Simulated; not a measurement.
Functionals compared on the (11-1) surface of monoclinic ZrO2 in its 1x1 cell (cut with top plane O, bottom plane O), outermost plane spacing 0.39 Å in the ideal cut, in the program (plane waves, PAW). The structure was relaxed with PBE; the other rows are single points on it, each with its references at the same level. Cutoff 420 eV (500 eV for r2SCAN). Ionisation potential less electron affinity is the bulk band gap; PBE's edges come from a band calculation, the others move with the bulk's levels on the slab's mesh. HSE06 used the coarser mesh 3x3x1.

Slab: 48 atoms, O32Zr16, 12.1 Å thick at the start; k 4x4x1, smearing 0.025 eV, dipole-corrected; all atoms relaxed; held to the start's symmetry, so lower structures may exist; no spin, no spin-orbit, no U. These notes are the PBE run's.

A dash marks a value that is undefined for that row or was read on another mesh.

```csv
functional,surface energy (J/m²),ionisation potential (eV),electron affinity (eV),gap of the slab on its k-mesh (eV),highest filled level below the top vacuum level (eV),rough cost of the single point
PBE,0.92,6.81,3.16,3.53,6.58,–
LDA,1.32,7.17,3.63,3.43,6.94,around 11 core-minutes (rough)
PBEsol,1.12,6.86,3.29,3.47,6.64,about 7 core-minutes (a rough figure)
RPBE,0.72,6.66,2.96,3.59,6.43,roughly 7 core-minutes
r2SCAN,1.18,7.14,3.00,3.98,6.87,around 13 core-minutes (rough)
HSE06,…,…,…,–,–,–
```

Task: Fill in the missing entries.

Result: 
- HSE06, surface energy (J/m²): 1.09
- HSE06, ionisation potential (eV): 7.85
- HSE06, electron affinity (eV): 2.66

The program is a quantum-chemistry and plane-wave code.
